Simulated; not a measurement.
Consider TiO2 in the rutile structure (space group P4_2/mnm, No. 136; a = 4.5912 Å, c = 2.9391 Å).

The change: full substitution Ti → Ce, then cell and atoms are relaxed.

Levels (PAW): PBEsol (420 eV, scalar-relativistic without spin-orbit coupling); r2SCAN (500 eV, no spin-orbit coupling).

The geometry is relaxed with PBEsol.

| Property | Value |
|---|---|
| PBEsol band gap | 2.12 eV |
| PBEsol smallest direct gap | 2.22 eV |
| PBEsol pressure | 0.00 GPa |

Q: What does r2SCAN give at this geometry for the band gap, smallest direct gap and pressure?

A: The band gap goes up by 0.33 eV, from 2.12 eV to 2.45 eV; the smallest direct gap goes up by 0.31 eV, from 2.22 eV to 2.53 eV; the pressure goes from zero to 2.95 GPa.

Single points use the geometry relaxed with PBEsol. Their cutoffs differ, which shifts pressures a little. No phonon test of stability was made. For CeO2 in this form, whether it has been made was not checked. Seeded moments were not kept for Ti → Ce. All final runs are without spin polarisation.
